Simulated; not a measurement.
Adsorption energy and surface dipole of Cl on the 1x1 (100) surface of rock-salt LiF (cut with top plane F + Li), one in a 2x2 cell, started at the site 'top Li', worked from the runs' numbers; total energies count from the potentials' own zero.

Host crystal: rock-salt LiF, with a band gap (PBE, scalar-relativistic without spin-orbit coupling).

The numbers are results of r2SCAN, at the PBE geometry (plane waves to 500 eV, PAW), not measurements.

Slab: 33 atoms, 6.1 Å thick at the start under the adsorbate (thin: gaps and levels are the slab's own); k 4x4x1, smearing 0.01 eV, dipole-corrected; single point; on the structure that PBE left under its start's symmetry; spin-polarised, ending with about 1.0 μB a cell, as for the one unpaired electron of a Cl atom; orders that need a larger cell were not tried, no spin-orbit, no U, no dispersion correction. The slab shows no gap over 0.04 eV on its mesh, since the fourfold symmetry keeps the Cl atom's sideways p levels degenerate and about half filled; a state with the hole in one of them, which breaks this symmetry, was not tried and may lie lower, so the adsorption energy holds for the symmetric state only. The program's check for a lower electronic state was not made. It is one chosen start, not shown to be the lowest state of the adsorbate.

| quantity | value |
|---|---|
| slab with the adsorbate | -17373.272 eV |
| clean slab, same cell and mesh | -16291.192 eV |
| reference, ½ Cl2(g) | -1083.517 eV |
| area of the cell | 33.10 Å² |
| change of the step from the bottom to the top vacuum level | 0.361 eV |

Q: What is the adsorption energy against this reference?

A: E(slab + adsorbate) − E(slab) − E(reference) = 1.44 eV, so in this state the adsorbate is less stable than in the reference, at a coverage of 3.02 a nm².

Q: What dipole does adsorption add to the slab along the outward normal (Helmholtz relation, ε₀ = 0.005526 e/(V·Å))?

A: p = −ε₀·A·ΔV = -0.066 e·Å = -0.32 D; its negative end points to the vacuum, which raises the vacuum level.
